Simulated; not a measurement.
## The (100) surface of rutile SnO2 in its 1x1 cell (cut with top plane Sn, bottom plane Sn), relaxed from an ideal cut (the real face may reconstruct), outermost plane spacing 0.93 Å in the ideal cut (one of several cuts of this face), with 1 Sn a cell over the bulk's ratio, from a spin-polarised start

Calculation: PBE (plane waves to 420 eV, PAW).

Model: 16-atom slab, O10Sn6, 12.1 Å thick at the start, 8x5x1 mesh, Fermi-Dirac 0.025 eV, dipole correction, all atoms relaxed; symmetry of the start imposed; spin-polarised from one start with parallel moments (other orders not tried), no spin-orbit, no U. The starting moment vanished.

| Item | Result |
|---|---|
| ionisation potential (bulk valence edge below the top vacuum level) | 5.91 eV |
| electron affinity (the ionisation potential less the bulk band gap) | 5.23 eV |
| energy released by relaxation | 0.065 eV |
| magnetic moment of the cell | 0.00 μB |
| cost | around 7 core-minutes (rough) |
